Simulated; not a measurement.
The reference is ZnSiP$_{2}$ in the chalcopyrite structure (space group I-42d, No. 122).

```
ZnSiP2
1.0
   -2.67654     2.67654     5.22259
    2.67654    -2.67654     5.22259
    2.67654     2.67654    -5.22259
Zn Si P
2 2 4
Cartesian
  0.00000   0.00000   0.00000
  0.00000   2.67654   2.61129
  0.00000   0.00000   5.22259
  2.67654   0.00000   2.61129
  1.26036   1.33827   6.52823
  1.33827  -1.26036   3.91694
  1.41617   1.33827   1.30565
  1.33827   3.93690  -1.30565
```

Cartesian axes are those of the cell as printed.

The values are results of Kohn–Sham DFT with the PBEsol functional, run with PAW and 420 eV plane waves, without spin-orbit coupling, not measurements.

One thing is altered: the cell is compressed by 1.50 % along z with no lateral relaxation, atoms relaxed at fixed cell.

**Question.** Predict the stress tensor and what it implies for the stiffness.

**Answer.** Stress of the strained cell less that of the base (GPa, compression positive):
```
   1.09    0.00    0.00
   0.00    1.09    0.00
   0.00    0.00    2.17
```

Then −Δσ_ii/ε with ε = -0.0150 gives secant stiffness values (nonlinear terms included at this strain): C33 ≈ 145 GPa, C13 ≈ 73 GPa and C23 ≈ 73 GPa.

Stability against distortions was not tested.
